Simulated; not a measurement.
**TiC, response to strain**

Base system: TiC in the rock salt structure (space group Fm-3m, No. 225; a = 4.328 Å; relaxed with 0.1 eV smearing). Axes: x, y, z lie along the cube axes.

Strains are applied to the cell and any free atomic positions relax.

Computed with DFT with r2SCAN, PAW potentials and a 500 eV plane-wave cutoff, without spin-orbit coupling.

Candidates:
(a) uniaxial strain ε_zz = −2.00 %
(b) uniaxial strain ε_zz = −3.00 %
(c) uniaxial strain ε_zz = −0.50 %

Notes on the quantities. energy relative to the base: free energy F.

Q: Order them by energy relative to the base, lowest first.

A: (c) uniaxial strain ε_zz = −0.50 % (+0.4 meV/atom), (a) uniaxial strain ε_zz = −2.00 % (+7.2 meV/atom), (b) uniaxial strain ε_zz = −3.00 % (+17 meV/atom)

Whether these cells are dynamically stable was not tested. The final runs are not spin-polarised.
